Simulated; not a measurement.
Start of a relaxation of monoclinic HfO2 strained to alpha cristobalite (strained as in a stack):

```xyz
12
Lattice="5.0830 0.0000 0.0000 0.0000 5.0830 0.0000 -0.8846 0.0000 5.3292" Properties=species:S:1:pos:R:3 pbc="T T T"
Hf     0.7749     2.3236     3.7751
Hf     3.4235     2.7595     1.5541
Hf     2.9812     4.8651     4.2187
Hf     1.2172     0.2179     1.1105
O     -0.4095     0.8714     4.5219
O      4.6079     4.2116     0.8073
O      4.1656     3.4129     3.4720
O      0.0328     1.6701     1.8573
O      1.4193     3.7757     5.2048
O      2.7791     1.3074     0.1244
O      2.3368     1.2342     2.7890
O      1.8616     3.8489     2.5402
```

All values below come from PBE (plane waves to 420 eV, PAW). No spin–orbit coupling. Its k-point mesh 6×5×5, Fermi–Dirac width 0.01 eV.

Held fixed: cell quantities a, b, gamma; free forces relaxed under 0.02 eV/Å.

### Question
What does it relax into, and how much energy is released?

### Answer
The energy falls by 0.038 eV, and the end has space group P2_1/c, which the start had and the run cannot lower.

```xyz
12
Lattice="5.0830 0.0000 0.0133 0.0000 5.0830 0.0000 -0.8707 0.0000 5.3790" Properties=species:S:1:pos:R:3 pbc="T T T"
Hf     0.7829     2.3314     3.8186
Hf     3.4295     2.7517     1.5737
Hf     2.9941     4.8729     4.2633
Hf     1.2182     0.2101     1.1291
O     -0.4417     0.9529     4.6448
O      4.6540     4.1301     0.7476
O      4.2187     3.4944     3.4371
O     -0.0063     1.5886     1.9553
O      1.4247     3.7843     5.2362
O      2.7877     1.2988     0.1561
O      2.3524     1.2428     2.8456
O      1.8600     3.8403     2.5467
```
